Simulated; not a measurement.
Subject: the energy of one form of C over another. The value is E(A) − E(B), in meV per atom.

A: C (hypothetical sp3 framework with three-membered rings, not a stacking polytype of diamond, P6₃/mmc), 6 atoms in the cell, k-point mesh 14×12×12 on the run's own vectors.
```
C
1.0
    0.00000     0.00000     2.52368
    4.43902     0.00000     0.00000
   -2.21951     3.84430     0.00000
C
6
Cartesian
  0.00000   3.44433   0.63092
 -0.76337   2.12214   0.63092
  0.76337   2.12214   0.63092
  2.21951   0.39997   1.89276
  2.98288   1.72217   1.89276
  1.45614   1.72217   1.89276
```

B: C (graphite, P6₃/mmc), 4 atoms in the cell, k-point mesh 18×18×6 on the run's own vectors.
```
CELL_PARAMETERS angstrom
      2.46499     0.00000     0.00000
     -1.23250     2.13474     0.00000
      0.00000     0.00000     6.74191
ATOMIC_POSITIONS crystal
  C  0.00000 0.00000 0.25000
  C  0.00000 0.00000 0.75000
  C  0.33333 0.66667 0.25000
  C  0.66667 0.33333 0.75000
```

All numbers come from an electronic-structure code, plane waves with PAW, the program's default PAW set, cutoff 420 eV, 500 eV for r2SCAN. The structures are at rest with PBE+D3(BJ); other levels are single points on them. Neutral cells; Fermi-Dirac smearing of at most 0.05 eV in the solids, energies taken to zero width. The lattices are those relaxed with PBE+D3(BJ), so at other levels the solids can be strained, which adds to the spread. A dispersion term (D3(BJ), or D4 for r2SCAN) was computed beside these levels and is taken off wherever the name lacks it. No zero-point or thermal terms. The structures are the rest points that the relaxations reached, not proven lowest. No phonons were computed, so the higher form may be unstable once its symmetry is let go.

Problem. What value does r2SCAN give?

Solution. 426 meV/atom for A less B, so C (graphite, P6₃/mmc) (B) lies lower.

Problem. How does the value move with the functional?

Solution. 
```
Method      value (meV/atom)  less r2SCAN
----------  ----------------  -----------
PBE                      403          -23
PBE+D3(BJ)               411          -15
r2SCAN+D4                430            4
```

The levels span 27 meV/atom, from PBE (403) to r2SCAN+D4 (430).
